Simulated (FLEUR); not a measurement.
Input and output of a self-consistent single point for YSb (Fm-3m, 2 atoms in the cell) (FLEUR).

Level of theory: LDA (Perdew-Zunger), all-electron FLAPW (FLEUR), scalar-relativistic valence with spin-orbit coupling in second variation (FLEUR).

```
CELL_PARAMETERS angstrom
      0.00000     3.10579     3.10579
      3.10579     0.00000     3.10579
      3.10579     3.10579     0.00000
ATOMIC_POSITIONS crystal
  Y  0.50000 0.50000 0.50000
  Sb 0.00000 0.00000 0.00000
```

Reference input (self-consistent single point, DFT, LDA (Perdew-Zunger), all-electron FLAPW (FLEUR), scalar-relativistic valence): Kmax = 4 1/bohr; GmaxXC = 20 1/bohr; xcFunctional = pz; jspins = 1; l_soc = F; mode = hist; fermiSmearingEnergy = 0.00367493 Htr; mesh (inpgen div1-3) = 12 12 12; inpgen gamma flag = true; Gmax = 20 1/bohr; numbands = 0; maxIterBroyd = 15. This run's input differs from it in these lines:

```diff
@@ -16,2 +16,3 @@
 &kpt div1=12 div2=12 div3=12 gamma=t /
+&soc 0.0 0.0 /
 &end /
@@ -29,5 +30,5 @@
       <magnetism jspins="1"/>
-      <soc l_soc="F" theta="0.0" phi="0.0" spav="F"/>
+      <soc l_soc="T" theta="0.0" phi="0.0" spav="F"/>
       <expertModes spex="0" secvar="F"/>
-      <geometryOptimization l_f="T" forcealpha="1.0" forcemix="BFGS" epsdisp="0.00001" epsforce="0.00001"/>
+      <geometryOptimization l_f="F" forcealpha="1.0" forcemix="BFGS" epsdisp="0.00001" epsforce="0.00001"/>
       <ldaU l_linMix="F" mixParam="0.05" spinf="1.0"/>
```

Output, abridged:

```
 Iteration:     1   Distance:       4.92762712 me/bohr^3
 Iteration:     2   Distance:       4.57249271 me/bohr^3
 Iteration:     3   Distance:       2.23398757 me/bohr^3
 Iteration:     4   Distance:       1.27729762 me/bohr^3
 Iteration:     5   Distance:       0.84116451 me/bohr^3
   [... 5 lines left out ...]
 Iteration:    11   Distance:       0.00021283 me/bohr^3
 Iteration:    12   Distance:       0.00016149 me/bohr^3
 Iteration:    13   Distance:       0.00009464 me/bohr^3
 Iteration:    14   Distance:       0.00000291 me/bohr^3
 Run finished successfully
 Stop message:
   all done

[file out, last iteration]
             iter=     14
[...]
          total density-effective poten   -1.6238053350E+04
          total charge density-energy d   -2.7110755598E+02
 Updated energy parameters for spin:           1
[...]
 fermi energy and band-weighting factors:
   [... 10 lines left out ...]

[...]
FERMIE:
          first approx. to ef    (T=0)  :   0.277353 htr   (energy of the highest occ. eigenvalue)
          number of occ. states  (T=0)  :       7742
          first approx. to seigv (T=0)  : -63.586375 htr
          sum of weights of occ. states :  32.000000
          sum of semicore charge        :   0.000000 e
FERHIS:  Fermi-Energy by histogram:
          bandgap                     :   0.000001 htr
   [... lines left out ...]
          charge neutrality (T=0)     :   0.000000    (zero if the highest occ. eigenvalue is "entirely" occupied)
     EF_NEWTON:  Adjust Fermi-Energy by Newton-Method.
 Direct bandgap for spin            1 :    1.8553954240228931E-002  Htr
 ---->    free energy=                     -9860.1441685684 htr
   [... lines left out ...]
 TOTAL FORCE FOR ATOM TYPE=  2  X=  0.000   Y=  0.000   Z=  0.000
                       FX_TOT= 0.000000 FY_TOT= 0.000000 FZ_TOT= 0.000000
No new postions, force convergence required= 0.00001; max force distance= 0.00000
---->    distance of charge densities for spin  1                 it=   14:     0.000003 me/bohr**3
GENERALIZED ANDERSON MIXING: alpha=   0.05000 History-length=13
     ******* it= 14  is completed********
```

The run converged in 14 iterations. 

The starting cell comes from a database of computed structures (which also holds hypothetical and non-ambient phases and stackings), without a prior relaxation at this level. Values depend on the basis (sphere radii, cutoffs, local orbitals), which need not be converged. The log's line on a gap gives a spacing of levels on this mesh, which the program prints for metals too.

Cost on one core of a shared machine: roughly 9 min.
